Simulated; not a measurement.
Data:

End structure of the (111) surface of tetragonal SrTiO3 in its 1x1 cell (cut with top plane 3 O + 2 Ti, bottom plane 2 O + 2 Sr), relaxed from an ideal cut (the real face may reconstruct), with unlike faces, outermost plane spacing 0.15 Å in the ideal cut (in the relaxation 1 O–Sr bonds broke):

```yaml
crystal:
  lattice:
    - [7.85638, 0.00000, 0.00000]
    - [3.92819, 8.81703, 0.00000]
    - [0.00000, 0.00000, 28.00000]
  atoms:
    - { symbol: O, position: [0.39750, 0.21218, 0.29781] }
    - { symbol: O, position: [0.89031, 0.21218, 0.29781] }
    - { symbol: Sr, position: [0.40084, 0.69829, 0.30616] }
    - { symbol: Sr, position: [0.89513, 0.70977, 0.30459] }
    - { symbol: O, position: [0.03361, 0.43277, 0.31066] }
    - { symbol: O, position: [0.54997, 0.88567, 0.32148] }
    - { symbol: O, position: [0.06437, 0.88566, 0.32148] }
    - { symbol: Ti, position: [0.29871, 0.38598, 0.32774] }
    - { symbol: Ti, position: [0.81529, 0.38598, 0.32774] }
    - { symbol: O, position: [0.53824, 0.42352, 0.32472] }
    - { symbol: O, position: [0.70472, 0.60801, 0.35252] }
    - { symbol: O, position: [0.18726, 0.60801, 0.35252] }
    - { symbol: Sr, position: [0.70022, 0.09955, 0.34414] }
    - { symbol: Sr, position: [0.20530, 0.08940, 0.34177] }
    - { symbol: O, position: [0.35280, 0.79439, 0.38738] }
    - { symbol: O, position: [0.87694, 0.31199, 0.38851] }
    - { symbol: O, position: [0.31104, 0.31197, 0.38851] }
    - { symbol: Ti, position: [0.59377, 0.81064, 0.38520] }
    - { symbol: Ti, position: [0.09559, 0.81065, 0.38521] }
    - { symbol: O, position: [0.83945, 0.82110, 0.38668] }
    - { symbol: O, position: [0.01242, 0.00997, 0.41584] }
    - { symbol: O, position: [0.47760, 0.00996, 0.41584] }
    - { symbol: Sr, position: [0.99430, 0.51142, 0.42164] }
    - { symbol: Sr, position: [0.49650, 0.50704, 0.42065] }
    - { symbol: O, position: [0.64900, 0.20189, 0.44031] }
    - { symbol: O, position: [0.14203, 0.70634, 0.44929] }
    - { symbol: O, position: [0.65165, 0.70632, 0.44929] }
    - { symbol: Ti, position: [0.90108, 0.20106, 0.44911] }
    - { symbol: Ti, position: [0.39810, 0.20105, 0.44910] }
    - { symbol: O, position: [0.14730, 0.20531, 0.45963] }
    - { symbol: O, position: [0.31459, 0.40161, 0.48133] }
    - { symbol: O, position: [0.78379, 0.40159, 0.48134] }
    - { symbol: Sr, position: [0.30053, 0.89898, 0.47901] }
    - { symbol: Sr, position: [0.80250, 0.89501, 0.47915] }
    - { symbol: O, position: [0.95203, 0.59594, 0.51119] }
    - { symbol: O, position: [0.47615, 0.09403, 0.51144] }
    - { symbol: O, position: [0.92980, 0.09402, 0.51145] }
    - { symbol: Ti, position: [0.20199, 0.59823, 0.51378] }
    - { symbol: Ti, position: [0.69978, 0.59825, 0.51378] }
    - { symbol: O, position: [0.44100, 0.61800, 0.51232] }
    - { symbol: O, position: [0.60810, 0.80327, 0.54743] }
    - { symbol: O, position: [0.08862, 0.80327, 0.54744] }
    - { symbol: Sr, position: [0.59602, 0.30797, 0.54749] }
    - { symbol: Sr, position: [0.09505, 0.30991, 0.54754] }
    - { symbol: O, position: [0.25116, 0.99766, 0.57397] }
    - { symbol: O, position: [0.74371, 0.50795, 0.57396] }
    - { symbol: O, position: [0.24833, 0.50796, 0.57397] }
    - { symbol: Ti, position: [0.49959, 0.00684, 0.57249] }
    - { symbol: Ti, position: [0.99356, 0.00684, 0.57249] }
    - { symbol: O, position: [0.75043, 0.99913, 0.58359] }
    - { symbol: O, position: [0.90417, 0.20370, 0.60325] }
    - { symbol: O, position: [0.39213, 0.20370, 0.60324] }
    - { symbol: Sr, position: [0.90684, 0.68632, 0.60430] }
    - { symbol: Sr, position: [0.40631, 0.68737, 0.60384] }
    - { symbol: O, position: [0.55116, 0.39768, 0.63641] }
    - { symbol: O, position: [0.05129, 0.91411, 0.64763] }
    - { symbol: O, position: [0.53459, 0.91411, 0.64762] }
    - { symbol: Ti, position: [0.80609, 0.38772, 0.64650] }
    - { symbol: Ti, position: [0.30620, 0.38771, 0.64651] }
    - { symbol: O, position: [0.04780, 0.40440, 0.63729] }
    - { symbol: O, position: [0.19679, 0.61302, 0.66989] }
    - { symbol: O, position: [0.69020, 0.61302, 0.66989] }
    - { symbol: Sr, position: [0.19489, 0.11021, 0.66841] }
    - { symbol: Sr, position: [0.69603, 0.10794, 0.66972] }
    - { symbol: O, position: [0.83637, 0.82724, 0.71247] }
    - { symbol: O, position: [0.36706, 0.26577, 0.69575] }
    - { symbol: O, position: [0.86716, 0.26579, 0.69575] }
    - { symbol: Ti, position: [0.10723, 0.79062, 0.69800] }
    - { symbol: Ti, position: [0.60215, 0.79063, 0.69800] }
    - { symbol: O, position: [0.33738, 0.82519, 0.71528] }
```

Set-up: 70 atoms, O42Sr14Ti14, 11.6 Å thick at the start; mesh 4x3x1; 0.025 eV smearing; dipole correction on; all atoms relaxed; no symmetry held; no spin, no spin-orbit, no U.

**Question.** Estimate the highest filled level below the top vacuum level that PBE returns for this input.

**Answer.** 5.68 eV

**Question.** Estimate the gap of the slab on its k-mesh that PBE returns for this input.

**Answer.** 2.11 eV
